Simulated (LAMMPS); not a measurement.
LAMMPS 22 Jul 2025, classical MD, SNAP (Ni_Zuo_JPCA2020.snapcoeff): Ni, 2048 atoms.

task: MD, nve
potential: SNAP, Ni_Zuo_JPCA2020.snapcoeff Ni_Zuo_JPCA2020.snapparam
copies of the repeat unit: 8×8×8
shape (slab and sphere leave vacuum in the box): bulk
steps: 400
timestep: 1 fs
thermo: 50
newton: on (default)
atom_modify sort (bins of 2 Å where set): 1000 (default)
comm_style: brick (default)
box: 28.2 × 28.2 × 28.2 Å
start: generated fcc lattice, warmed in an untimed run

All runs start from one configuration, warmed at this fixed volume for 300 steps under a thermostat at 1200 K. The run at a skin of 2 Å has a mean temperature of 1200 K and a mean pressure of 7.2 GPa.

One run each, on a shared machine, so no times are given.

With neigh_modify every 1 delay 0 check yes, skins of 0.1, 0.3, 0.5, 1, 1.5, 2, 3 Å were run. Further schedules:
- skin 1 Å, every 100 delay 0 check no
- skin 2 Å, every 1 delay 10 check yes
- skin 2 Å, every 20 delay 0 check no
- skin 2 Å, every 10 delay 0 check yes
- skin 1 Å, every 1 delay 10 check yes
- skin 1 Å, every 20 delay 0 check no
- skin 1 Å, every 10 delay 0 check yes

A schedule rebuilds too seldom if it shows a dangerous build, rebuilds less often than the check at every step does at that skin, or fails.

Task: Name the settings that rebuild less often than the motion of the atoms asks.

Result: With the check at every step the rebuilds are 130 at 0.1 Å, 45 at 0.3 Å, 27 at 0.5 Å, 13 at 1 Å, 7 at 1.5 Å, 2 at 2 Å, 0 at 3 Å. Too seldom: skin 1 Å, every 100 delay 0 check no (4 rebuilds against 13); and, by a single rebuild, skin 1 Å, every 10 delay 0 check yes (12 against 13).

| setting | rebuilds | dangerous builds | list entries an atom | change of the total energy (meV/atom) |
|---|---|---|---|---|
| skin 0.1 Å, every 1 delay 0 check yes | 130 | — | 23.7 | −0.0011 |
| skin 0.3 Å, every 1 delay 0 check yes | 45 | — | 34.2 | −0.0011 |
| skin 0.5 Å, every 1 delay 0 check yes | 27 | — | 40.7 | −0.0011 |
| skin 1 Å, every 1 delay 0 check yes | 13 | — | 50.9 | −0.0011 |
| skin 1.5 Å, every 1 delay 0 check yes | 7 | — | 67.1 | −0.0011 |
| skin 2 Å, every 1 delay 0 check yes | 2 | — | 82.0 | −0.0011 |
| skin 3 Å, every 1 delay 0 check yes | 0 | — | 138 | −0.0011 |
| skin 1 Å, every 100 delay 0 check no | 4 | not counted | 51.0 | −0.0011 |
| skin 2 Å, every 1 delay 10 check yes | 2 | 0 | 82.0 | −0.0011 |
| skin 2 Å, every 20 delay 0 check no | 20 | not counted | 81.9 | −0.0011 |
| skin 2 Å, every 10 delay 0 check yes | 3 | 0 | 82.0 | −0.0011 |
| skin 1 Å, every 1 delay 10 check yes | 13 | 0 | 50.9 | −0.0011 |
| skin 1 Å, every 20 delay 0 check no | 20 | not counted | 51.0 | −0.0011 |
| skin 1 Å, every 10 delay 0 check yes | 12 | 0 | 51.0 | −0.0011 |

Where the energy changes as in the checked runs, the late rebuilds cost nothing that shows in this run. List entries are as LAMMPS prints them (Ave neighs/atom).
